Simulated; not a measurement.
# GaP, alloy series

Consider GaP in the zinc blende structure (space group F-43m, No. 216; a = 5.506 Å).

The other end (x = 1) is AsP in the zinc blende structure (space group F-43m, No. 216; a hypothetical phase, not in the database extracts checked): 25.11 Å³/atom, gap zero; this end may not be an ambient phase.

As replaces a fraction x of Ga; each row is one arrangement (x, atoms in the cell, starting space group or random), fully relaxed.

Method: PBE (PAW; 420 eV plane waves; scalar-relativistic without spin-orbit coupling), earlier PAW set.

Candidates:
(a) x(As) = 0.75, 8 atoms, P-4m2
(b) x(As) = 0.25, 8 atoms, I-42m
(c) x(As) = 0.5, 4 atoms, R3m
(d) x(As) = 0.5, 4 atoms, P-4m2
(e) x(As) = 0.333, 6 atoms, P3m1

Notes on the quantities. deviation of the volume from the linear: Vegard-type) interpolation.

**Question.** Order them by deviation of the volume from the linear, highest first.

**Answer.** (b) x(As) = 0.25, 8 atoms, I-42m (+0.5 %), (e) x(As) = 0.333, 6 atoms, P3m1 (-3.0 %), (c) x(As) = 0.5, 4 atoms, R3m (-5.6 %), (a) x(As) = 0.75, 8 atoms, P-4m2 (-5.9 %), (d) x(As) = 0.5, 4 atoms, P-4m2 (-9.0 %)

Each cell is one ordered arrangement of few atoms, which overstates ordering effects compared with a random alloy. No phonon test of stability was made. All final runs are without spin polarisation. Under x(As) = 0.75, 8 atoms, P-4m2, x(As) = 0.5, 4 atoms, R3m and x(As) = 0.5, 4 atoms, P-4m2 and more the cell changed shape so far that it is another structure. The zero or small gap of Ga3AsP4 can change with the level of theory.
